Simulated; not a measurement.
Worked example: self-consistent single point of H6N3CaK (P1, 44 atoms in the cell) in the unnamed code.

Computed with r2SCAN, default PAW files made with PBE (plane waves; the unnamed code).

```xyz
44
Lattice="6.7670 0.0000 0.0000 0.0000 11.6800 0.0000 -1.9035 0.0000 6.3446" Properties=species:S:1:pos:R:3 pbc="T T T"
H      4.0728     1.9537     3.5132
H     -0.2196     7.8439     6.0649
H      0.7868     9.7221     2.7572
H      4.9633     3.8023     0.3042
H      2.7849     4.6719     1.0560
H      3.0368    10.5986     2.2803
H      2.1309     6.9651     5.4316
H      1.8927     1.0986     4.0923
N      1.0292     1.0422     1.0924
N      4.7022     6.8357     2.0440
N      3.7920    10.5705     5.2620
N      0.1077     4.7689     4.3808
N      5.2017     2.0100     3.6596
N     -1.2025     7.9113     5.9751
N     -0.2909     9.7611     2.7727
N      6.2490     3.9286     0.4373
Ca     0.4134     3.0098     2.6524
Ca     5.3505     8.9248     0.6907
Ca     4.4092     8.7071     3.7324
Ca    -0.5230     2.8913     5.8101
H      3.4173     3.4177     1.8000
H      2.3582     9.1815     1.3090
H      1.4333     8.2844     4.4762
H      2.3456     2.2949     4.9738
H      0.2494     0.2151     1.3524
H      5.6224     6.0827     1.8339
H      4.4571    11.5175     4.9767
H     -0.7753     5.6211     4.5688
H      5.5711     0.9159     3.8604
H     -1.6841     6.7176     5.6088
H     -0.7578    10.8063     2.4376
H      6.4544     4.9983     0.7029
N      2.4433     2.7465     1.4620
N      3.3588     8.2979     1.6253
N      2.4389     9.0678     5.0067
N      1.5176     3.1450     4.3877
K      1.2592     6.8534     1.7971
K      4.6767     1.0516     1.3275
K      3.7347     4.7479     4.5753
K      0.3150    10.6819     4.8743
H      2.1440     0.7405     1.7910
H      3.7565     6.6054     1.3703
H      2.9037    10.9503     4.6440
H      1.0702     5.0014     4.8107
```

Reference input (self-consistent single point, DFT, r2SCAN, plane waves, default PAW files made with PBE): basis.ecutwfc = 500 eV; kpoints.mp_grid.grid = 3 2 3; kpoints.mp_grid.shift = 0.5 0.5 0.5; hamiltonian.xc = r2scan; hamiltonian.pseudopotentials = {kind: paw} (the program's default PAW files); scf.occupations.method = fermi_dirac; scf.occupations.width = 0.05 eV. This run's input differs from it in these lines:

Unnamed-code input:
```diff
@@ -59,3 +59,3 @@
 scf:
-  occupations: { method: fermi_dirac, width: 0.05 }
+  occupations: { method: fermi_dirac, width: 0.8 }
 output:
```

Output, abridged:

```
SCF iter   1: F=—  HF=-18455.305699 eV  |F-HF|=—  |Δ(HF+E_count)|=         —  Δρ=1.60e-2  dr2=1.80e0  dr2_τ=7.30e-1  ethr=1.77e-3  ⟨swp⟩=10.7  Hψ=7887  notcnv=0
all-band conjugate gradients solve this SCF's bands
preconditioner: auto → LDOS
SCF iter   2: F=—  HF=-18455.264614 eV  |F-HF|=—  |Δ(HF+E_count)|=   4.11e-2  Δρ=4.32e-3  dr2=9.59e-2  dr2_τ=2.78e-2  ethr=1.12e-3  ⟨swp⟩=2.0  Hψ=2144  notcnv=0
   [... lines left out ...]
SCF iter   6: F=—  HF=-18455.253684 eV  |F-HF|=—  |Δ(HF+E_count)|=   3.51e-4  Δρ=3.98e-5  dr2=7.38e-6  dr2_τ=5.05e-7  ethr=5.26e-8  ⟨swp⟩=2.6  Hψ=2140  notcnv=0
SCF iter   7: F=—  HF=-18455.253686 eV  |F-HF|=—  |Δ(HF+E_count)|=   2.14e-6  Δρ=1.18e-5  dr2=6.31e-7  dr2_τ=8.81e-8  ethr=4.61e-9  ⟨swp⟩=2.0  Hψ=1983  notcnv=0
SCF iter   8: F=-18455.253686 eV  HF=-18455.253686 eV  |F-HF|=1.86e-9  |Δ(HF+E_count)|=   2.51e-8  Δρ=3.23e-6  dr2=3.95e-8  dr2_τ=4.47e-9  ethr=6.25e-11  ⟨swp⟩=9.0  Hψ=5583  notcnv=0
SCF 1 converged in 8 iterations: F = -18455.253686 eV  dr2 = 3.95e-8
Free energy (F): -18455.253686 eV
Internal energy: -18440.418044 eV  (E = F + TS)
E sigma→0 (E₀):  -18447.835865 eV
Entropy (-TS):   -14.835642 eV (-337.174 meV/atom)
Fermi energy:    3.495888 eV
--- Forces (eV/Å), atoms counted from 1 ---
  atom   1  H      3.18463807    -0.21988084     0.80215663
  atom   2  H      1.54860797    -0.63518240    -0.39163820
  atom   3  H     -1.94852613     0.82557296    -0.55978046
  atom   4  H      4.47821493     0.85526828     0.95081463
  atom   5  H     -0.24886586    -0.58068256     0.08650110
   [... 35 lines left out ...]
  atom  41  H     -4.19922968     0.47682633    -2.06971845
  atom  42  H      3.48425376     0.08207994     1.76199236
  atom  43  H      2.57946592    -0.89175254     1.71909796
  atom  44  H     -2.37756133     0.56379286    -0.41141204
--- Stress (GPa, compression-positive) ---
       -9.591816       0.810013      -1.821076
        0.810013      -4.624964       0.484986
       -1.821075       0.484987       3.545223
  P = ⅓ Tr σ = -3.5572 GPa (-35.572 kbar)
  The stress holds the Pulay correction. Without it, at fixed plane waves, as pw.x and ABINIT print it: P = -3.6059 GPa
```

The run converged in 8 iterations. Against the reference run the free energy goes down by 176 meV/atom, the pressure goes from -5.46 to -3.56 GPa and the largest force goes from 7.807 to 7.317 eV/Å.

The starting cell comes from a database of published, mostly measured structures (it also holds non-ambient and calculated ones), without a prior relaxation at this level. Its atoms were displaced at random from the sites of space group no. 14. H atoms 5 to 8 are not bonded to any N, so this cell does not hold intact NH₂ groups throughout and should not be read as the real amide. The run is without spin polarisation, though such loose H atoms may carry moments. The response to smearing shown here belongs to this geometry and state. The pressure of about -4 GPa belongs to this unrelaxed geometry and the wide smearing, so it does not tell how far the real compound's cell is from its equilibrium volume. Forces in this geometry exceed 1 eV/Å. The unnamed code's pressure includes its estimate of the finite-basis (Pulay) stress. A gap is left out here, as mesh or smearing make it unsure.

Cost on one core of a shared machine: roughly 2 min.
